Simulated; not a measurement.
Some atoms of an NVE trajectory of Mo (bcc), cell Mo54, with the crystal as the starting point, held near 10 GPa [in the run: it stayed crystalline; mean temperature 279 K (target 300 K); density 10.43 g/cm³, volume -2 % from the start crystal's]; time step 3.0 fs, velocity Verlet. The numbers are results of PBE (plane waves, PAW), not measurements. On the run's last frame a denser k-mesh moved the forces by 0.100 eV/Å rms, the static pressure by 0.58 GPa and the free energy by -6 meV/atom, which is about how far such values are converged.

```tsv
atom	mass (u)	x y z (Å)	v (Å/fs)	F (eV/Å)
Mo26	95.950	4.53660 4.62782 1.70330	0.000420 -0.001893 -0.001138	0.1734 -0.3911 -0.1664
Mo41	95.950	6.20758 -0.11816 6.33465	-0.000028 -0.001999 0.001207	-1.7987 -0.1876 0.1590
Mo44	95.950	7.68858 4.60043 1.75723	0.001566 -0.001142 0.001576	-0.5762 -0.6593 -0.3195
Mo51	95.950	6.18395 6.19229 3.26517	-0.000360 0.000005 -0.000405	-1.3813 -0.8207 -0.1049
```

Problem. Give their positions one step later.

Solution. x' = x + vΔt + FΔt²/(2m), with 1 eV/(Å·u) = 0.0096485 Å/fs².
| atom | x' y' z' (Å) |
|---|---|
| Mo26 | 4.53794 4.62197 1.69981 |
| Mo41 | 6.20668 -0.12424 6.33834 |
| Mo44 | 7.69302 4.59670 1.76181 |
| Mo51 | 6.18225 6.19194 3.26391 |
